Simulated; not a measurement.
Starting structure for a constructed model of the (111) surface of fcc Ag, (√3x√3)R30° surface alloy, Pt on one Ag site of the top plane (bottom of the slab: a bare face, its two planes held).

```yaml
crystal:
  lattice:
    - [4.40007, 2.54038, 0.00000]
    - [-4.40007, 2.54038, 0.00000]
    - [0.00000, 0.00000, 28.00000]
  atoms:
    - { symbol: Ag, position: [0.00000, 0.66667, 0.28647] }
    - { symbol: Ag, position: [0.33333, 0.33333, 0.28647] }
    - { symbol: Ag, position: [0.66667, 0.00000, 0.28647] }
    - { symbol: Ag, position: [0.00000, 0.33333, 0.37201] }
    - { symbol: Ag, position: [0.33333, 0.00000, 0.37201] }
    - { symbol: Ag, position: [0.66667, 0.66667, 0.37201] }
    - { symbol: Ag, position: [0.00000, 0.00000, 0.45755] }
    - { symbol: Ag, position: [0.33333, 0.66667, 0.45755] }
    - { symbol: Ag, position: [0.66667, 0.33333, 0.45755] }
    - { symbol: Ag, position: [0.00000, 0.66667, 0.54309] }
    - { symbol: Ag, position: [0.33333, 0.33333, 0.54309] }
    - { symbol: Ag, position: [0.66667, 0.00000, 0.54309] }
    - { symbol: Ag, position: [0.00000, 0.33333, 0.62863] }
    - { symbol: Ag, position: [0.33333, 0.00000, 0.62863] }
    - { symbol: Ag, position: [0.66667, 0.66667, 0.62863] }
    - { symbol: Pt, position: [0.00000, 0.00000, 0.71353] }
    - { symbol: Ag, position: [0.33333, 0.66667, 0.71353] }
    - { symbol: Ag, position: [0.66667, 0.33333, 0.71353] }
```

Level of theory: PBE (plane waves to 420 eV, PAW).

Set-up: 18 atoms, 12.0 Å thick at the start with caps and adatoms (thin: gaps and levels are the slab's own); mesh 9x9x1; 0.1 eV smearing; dipole correction on; 6 atoms held, the rest relaxed; symmetry of the start imposed; no spin, no spin-orbit, no U. Held atoms (counted from 1): 1, 2, 3, 4, 5, 6.

### Question
Which atoms move most when this structure relaxes, how far, and what energy is gained?

### Answer
the energy falls by 0.072 eV. It is one candidate, not shown to be the stable structure of the face. Moves over a fifth of the largest (Å, atoms counted from 1):

```tsv
atom	Δx	Δy	Δz
Pt16	0.00	0.00	-0.19
```

Path of the relaxation:

```csv
step,E − E_final (eV),largest force component (eV/Å)
1,0.072,0.804
2,0.018,0.443
3,0.000,0.014
4,0.000,0.014
```
